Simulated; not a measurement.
Smallest direct gap on the k points sampled of cubic perovskite LaAlO3 (cubic high-temperature phase) at several levels of theory

No measured value is used here.

| level (code) | value (eV) |
|---|---|
| LDA | [?] |
| BLYP | 3.83 |
| PBE | [?] |
| PBE+SOC | 3.58 |
| RPBE | 3.69 |
| r²SCAN | 4.12 |
| r²SCAN+SOC | 4.07 |
| dielectric-dependent PBE hybrid | [?] |
| HSE06 | 5.00 |
| PBE0 | 5.74 |
| PBE0+SOC | [?] |
| r²SCAN0 | 6.11 |

Question: What belongs in the gaps?

Answer: 
- LDA, value (eV): 3.53
- PBE, value (eV): 3.63
- dielectric-dependent PBE hybrid, value (eV): 5.36
- PBE0+SOC, value (eV): 5.69

At these levels the smallest gap is indirect and lower: LDA 3.41, BLYP 3.70, PBE 3.50, PBE+SOC 3.49, RPBE 3.56, r²SCAN 3.98, r²SCAN+SOC 3.97, dielectric-dependent PBE hybrid 5.19, HSE06 4.82, PBE0 5.56, PBE0+SOC 5.55, r²SCAN0 5.92 eV. Computed values are for a static lattice. Levels without +SOC have no spin–orbit coupling; where heavier elements are present it shifts gaps, mostly down, and can invert bands.  Values are at the measured cell. Cutoffs and k meshes differ between the levels. The program's density-functional and Hartree–Fock values are scalar-relativistic unless marked +SOC, with PAW data made under PBE.
